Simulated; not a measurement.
Base system: Li$_{2}$O in the anti-fluorite structure (space group Fm-3m, No. 225; a = 4.626 Å). Axes: x, y, z lie along the cube axes.

(Cell as relaxed with PBE.)

Levels (PAW): PBE (420 eV, spin-orbit coupling left out); r2SCAN (500 eV, without spin-orbit coupling).

Each level relaxes its own structure.

```tsv
base	PBE	r2SCAN
volume per atom	8.25 Å³	7.97 Å³
lattice parameter a	4.626 Å	4.573 Å
band gap	4.98 eV	5.77 eV
```

One thing is altered: a free-standing slab of 3 layers (9 atoms, 3 a layer) is cut normal to [111], with 15 Å of vacuum and the in-plane cell held at bulk.

```csv
quantity,PBE,r2SCAN
excess energy per area of both faces (slab less bulk energy over the cell's area: twice a surface energy),1.08 J/m²,1.31 J/m²
band gap,2.97 eV,3.42 eV
shift of the gap caused by the change,-2.02 eV,-2.34 eV
shortest interatomic distance,1.987 Å,1.968 Å
```

PBE's excess energy per area of both faces lies 0.239 J/m² below r2SCAN's; PBE's band gap lies 0.45 eV below r2SCAN's; PBE's shift of the gap caused by the change lies 0.329 eV above r2SCAN's; PBE's shortest interatomic distance lies 0.019 Å above r2SCAN's (1.0 %). Neither level is exact; r2SCAN is the comparison here, not a measurement.

Slab (12 × 12 × 1) and bulk (12 × 12 × 12) have equally dense k-meshes in the plane. Stability against distortions was not tested.
